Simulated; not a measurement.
The reference is Ti3Al (space group P6_3/mmc, No. 194; a = 5.755 Å, c = 4.655 Å).

Structures relaxed with PBE (plane waves to 420 eV, PAW, no spin-orbit coupling), earlier PAW set.

Base:

Simulated powder pattern, Co Kα, λ = 1.79026 Å (kinematic, ideal powder, no thermal factors, no anomalous dispersion; the 10 strongest lines at most, above 2 %, up to 2θ = 90°):

| 2θ (°) | I/Imax (%) | hkl |
|---|---|---|
| 30.51 | 6.6 | (101) |
| 36.25 | 2.2 | (110) |
| 42.10 | 25 | (200) |
| 45.24 | 27 | (002) |
| 48.09 | 100 | (201) |
| 63.51 | 14 | (202) |
| 76.94 | 15 | (220) |
| 85.63 | 18 | (203) |

The change: the cell is scaled by 0.9923 in all directions, atoms relaxed at fixed cell.

Problem. How do the reflections move or split?

Solution. 
Simulated powder pattern, Co Kα, λ = 1.79026 Å (kinematic, ideal powder, no thermal factors, no anomalous dispersion; the 10 strongest lines at most, above 2 %, up to 2θ = 90°):

```json
[
 {"2θ (°)": "30.75", "I/Imax (%)": "6.6", "hkl": "(101)"},
 {"2θ (°)": "36.54", "I/Imax (%)": "2.2", "hkl": "(110)"},
 {"2θ (°)": "42.44", "I/Imax (%)": "25", "hkl": "(200)"},
 {"2θ (°)": "45.61", "I/Imax (%)": "27", "hkl": "(002)"},
 {"2θ (°)": "48.48", "I/Imax (%)": "100", "hkl": "(201)"},
 {"2θ (°)": "64.06", "I/Imax (%)": "14", "hkl": "(202)"},
 {"2θ (°)": "77.65", "I/Imax (%)": "15", "hkl": "(220)"},
 {"2θ (°)": "86.45", "I/Imax (%)": "18", "hkl": "(203)"}
]
```

The indices refer to the base's conventional cell; one index is shown for lines that coincide.

The scaled cell carries an imposed strain; the base is relaxed. Stability against distortions was not tested. The final runs are not spin-polarised.

The program is a first-principles code.
